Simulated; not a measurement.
# PBE against r2SCAN: SiS2, strain tensor (xx, yy, zz, yz, xz, xy) = (−0.67, −1.04, +0.20, +0.51, +0.20, +1.18) %

Start from SiS2 (space group I-42d, No. 122; a = 5.6515 Å, c = 8.7188 Å). Axes: x, y, z lie along a, b, c of the conventional cell.

(Cell as relaxed with PBE.)

Levels (PAW, earlier PAW set): PBE (420 eV, no SOC); r2SCAN (500 eV, no spin-orbit coupling).

Each level relaxes its own structure.

```tsv
base	PBE	r2SCAN
volume per atom	23.21 Å³	22.37 Å³
lattice parameter a	5.652 Å	5.556 Å
band gap	3.27 eV	3.54 eV
```

The change: the symmetric strain tensor [-0.0067 0.0118 0.0020; 0.0118 -0.0104 0.0050; 0.0020 0.0050 0.0020], atoms relaxed at fixed cell.

```json
[
 {"quantity": "stress (xx, yy, zz, yz, xz, xy; compression positive)", "PBE": "(0.28, 0.48, 0.31, -0.30, -0.11, -0.36) GPa", "r2SCAN": "(0.33, 0.57, 0.42, -0.38, -0.14, -0.42) GPa"},
 {"quantity": "electron mass", "PBE": "0.40 mₑ along z, 0.66 mₑ across (at Γ)", "r2SCAN": "0.38 mₑ along z, 0.59 mₑ across (at Γ)"},
 {"quantity": "shortest interatomic distance", "PBE": "2.150 Å", "r2SCAN": "2.134 Å"},
 {"quantity": "shift of the gap caused by the change", "PBE": "-0.02 eV", "r2SCAN": "-0.05 eV"}
]
```

PBE's shortest interatomic distance lies 0.016 Å above r2SCAN's (0.8 %); PBE's shift of the gap caused by the change lies 0.03 eV above r2SCAN's. Neither level is exact; r2SCAN is the comparison here, not a measurement.

Masses are band curvatures over ±0.01 Å⁻¹ around the edge. Whether these cells are dynamically stable was not tested.
